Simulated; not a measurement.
TiGe2, point defects

Start from a 12-atom supercell of TiGe$_{2}$ (space group Fddd, No. 70; a = 5.035 Å, b = 8.620 Å, c = 8.749 Å) at its relaxed geometry.

One neutral defect a cell, atoms relaxed at fixed cell.

Method: DFT with r2SCAN, PAW potentials and a 500 eV plane-wave cutoff, without spin-orbit coupling, earlier PAW set.

```tsv
case	largest displacement of a host atom from its site in the perfect cell	pressure
perfect supercell	–	0.0 GPa
Sn on a Ge site	0.09 Å	5.3 GPa
H interstitial (started 1.62 Å from the nearest host atom)	0.17 Å	2.1 GPa
Ca on a Ti site	0.13 Å	10.1 GPa
Ti vacancy	0.08 Å	-0.5 GPa
```

The cell is small, so the values are those of an ordered compound at a high defect concentration; dilute-limit values will differ. The final runs are not spin-polarised.
